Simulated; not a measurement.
```xyz
32
Lattice="7.0127 0.0000 0.0000 0.0000 6.6741 0.0000 0.0000 0.0000 16.1505" Properties=species:S:1:pos:R:3 pbc="T T T"
Ga     0.0007     0.0124     0.0000
As     0.0048     2.5141     0.0000
Ga     4.6744     3.3495     0.0000
As     4.6703     5.8512     0.0000
Al     3.5072     0.0078     2.0235
As     3.5016     2.5015     2.0257
Al     1.1679     3.3449     2.0235
As     1.1735     5.8386     2.0257
Al    -0.0003     0.0066     4.0401
As    -0.0033     2.5011     4.0400
Al     4.6754     3.3437     4.0401
As     4.6785     5.8382     4.0400
Al     3.5072     0.0049     6.0578
As     3.5027     2.5002     6.0572
Al     1.1679     3.3420     6.0578
As     1.1724     5.8373     6.0572
Al     0.0011     0.0045     8.0753
As    -0.0034     2.5002     8.0753
Al     4.6740     3.3416     8.0753
As     4.6785     5.8373     8.0753
Al     3.5072     0.0049    10.0927
As     3.5027     2.5002    10.0933
Al     1.1679     3.3420    10.0927
As     1.1724     5.8373    10.0933
Al    -0.0003     0.0066    12.1104
As    -0.0033     2.5011    12.1105
Al     4.6754     3.3437    12.1104
As     4.6785     5.8382    12.1105
Al     3.5072     0.0078    14.1270
As     3.5016     2.5015    14.1248
Al     1.1679     3.3449    14.1270
As     1.1735     5.8386    14.1248
```

Methods: PBE (plane waves to 420 eV, PAW); HSE06 (plane waves to 420 eV, PAW). Geometries and values that name no level are of the first. No spin–orbit coupling; PBE gaps are too small against experiment. Its k-point mesh 5×5×2, Fermi–Dirac width 0.01 eV. HSE06 ran on meshes of its own (3×3×1); its edges and gaps are taken over the mesh and over extra points off it, mostly where PBE has its edges.

Question: This cell holds two materials in layers. Name them, and give its gap.

Answer: A (11-20) superlattice of 1 layers of GaAs and 7 of AlAs (both in the wurtzite type), in-plane lattice that of GaAs; the cell holds Ga2As16Al14 (GaAs and AlAs held in this type, which need not be the stable form).
strain of bulk AlAs held on this lattice, in plane and along the normal: +0.19 and +0.47 %, then -0.17 %
PBE gap of the superlattice over the mesh and listed points off it: 1.47 eV
HSE06 gap of the superlattice over the mesh and listed points off it: 2.27 eV
